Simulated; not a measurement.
Response to strain in ZnSnP2

Take ZnSnP2 in the chalcopyrite structure (space group I-42d, No. 122) as the base.

```yaml
crystal:
  lattice:
    - [-2.85122, 2.85122, 5.71801]
    - [2.85122, -2.85122, 5.71801]
    - [2.85122, 2.85122, -5.71801]
  atoms:
    - { symbol: Zn, position: [0.75000, 0.25000, 0.50000] }
    - { symbol: Zn, position: [0.00000, 0.00000, 0.00000] }
    - { symbol: Sn, position: [0.25000, 0.75000, 0.50000] }
    - { symbol: Sn, position: [0.50000, 0.50000, 0.00000] }
    - { symbol: P, position: [0.10273, 0.12500, 0.47773] }
    - { symbol: P, position: [0.64727, 0.62500, 0.52227] }
    - { symbol: P, position: [0.37500, 0.89727, 0.02227] }
    - { symbol: P, position: [0.87500, 0.35273, 0.97773] }
```

Cartesian axes are those of the cell as printed.

Strains are applied to the cell and any free atomic positions relax; under biaxial strain the out-of-plane vector relaxes too; under stress the whole cell relaxes.

Levels (PAW, earlier PAW set): PBE (420 eV, no spin-orbit coupling); PBEsol (420 eV, spin-orbit coupling left out).

The base cell above is that of PBE; each level relaxes its own structures.

Notes on the quantities. energy relative to the base: free energy F.

| case | energy relative to the base, PBE | energy relative to the base, PBEsol |
|---|---|---|
| biaxial strain −3.11 %, plane normal [001], relaxed out of plane | +15 meV/atom | +16 meV/atom |
| biaxial strain +4.05 %, plane normal [001], relaxed out of plane | +22 meV/atom | +23 meV/atom |
| isotropic strain −5.88 % | +182 meV/atom | … |
| isotropic strain −3.56 % | +61 meV/atom | … |
| uniaxial strain ε_zz = −0.45 % | +0.2 meV/atom | +0.2 meV/atom |
| tensor shear ε_xz = +0.71 % | +0.7 meV/atom | … |
| tensor shear ε_xy = +3.50 % | +18 meV/atom | +18 meV/atom |
| uniaxial stress, 0.5 GPa tension along z | +0.3 meV/atom | … |

Task: Some entries are withheld; estimate them.

Result: 
- isotropic strain −5.88 %, energy relative to the base, PBEsol: +196 meV/atom
- isotropic strain −3.56 %, energy relative to the base, PBEsol: +66 meV/atom
- tensor shear ε_xz = +0.71 %, energy relative to the base, PBEsol: +0.8 meV/atom
- uniaxial stress, 0.5 GPa tension along z, energy relative to the base, PBEsol: +0.2 meV/atom

The two levels differ by at most about 14 meV/atom. Near ties aside, they put the cases in the same order.

Stability under load was not tested beyond the relaxation.
